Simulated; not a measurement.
Start of a relaxation of zinc blende MgTe, (001) cell, strained to CdSe (MgTe held in this type, which need not be the stable form; held in plane at the lattice of CdSe):

```xyz
4
Lattice="4.3817 0.0000 0.0000 0.0000 4.3817 0.0000 0.0000 0.0000 6.7036" Properties=species:S:1:pos:R:3 pbc="T T T"
Mg     0.0000     0.0000     0.0000
Te     2.1908     0.0000     1.6759
Mg     2.1908     2.1908     3.3518
Te     0.0000     2.1908     5.0277
```

The numbers are results of PBE (plane waves to 420 eV, PAW), not measurements. No spin–orbit coupling. Its k-point mesh 7×7×5, Fermi–Dirac width 0.01 eV.

Held fixed: cell quantities a, b, angles; free forces relaxed under 0.01 eV/Å.

Q: What does it relax into, and how much energy is released?

A: The energy falls by 0.019 eV, and the end has space group I-4m2, which the start had and the run cannot lower.

```xyz
4
Lattice="4.3817 0.0000 0.0000 0.0000 4.3817 0.0000 0.0000 0.0000 6.8923" Properties=species:S:1:pos:R:3 pbc="T T T"
Mg     0.0000     0.0000     0.0000
Te     2.1908     0.0000     1.7231
Mg     2.1908     2.1908     3.4461
Te     0.0000     2.1908     5.1692
```
